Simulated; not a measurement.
Band offset of BeTe/ZnSe (110) on ZnSe by the potential line-up, from a (110) superlattice of 9 layers of BeTe and 7 of ZnSe (both in the zinc blende type), in-plane lattice that of ZnSe; the cell holds Be9Te9Zn7Se7. Offsets are the edge of ZnSe less that of BeTe.

Methods: PBE (plane waves to 420 eV, PAW); r2SCAN (plane waves to 500 eV, PAW); HSE06 (plane waves to 420 eV, PAW). Geometries and values that name no level are of the first. No spin–orbit coupling; with elements this heavy it can move edges by tenths of an eV. Its k-point mesh 6×4×1, Fermi–Dirac width 0.01 eV. HSE06 ran on meshes of its own (5×4×5); its edges and gaps are taken over the mesh and over extra points off it, mostly where PBE has its edges.

```csv
quantity (eV),BeTe,ZnSe
valence edge over the bulk's mean potential (HSE06),0.431,0.737
conduction edge over the same (HSE06),3.077,2.991
```

In the superlattice the mean electrostatic potential energy in ZnSe lies -1.117 eV against that in BeTe (PBE).

### Question
Work out the offsets and the type of alignment.

### Answer
Valence: 0.737 − (0.431) + (-1.117) = -0.811 eV. Conduction: 2.991 − (3.077) + (-1.117) = -1.203 eV. The junction is type II (staggered).
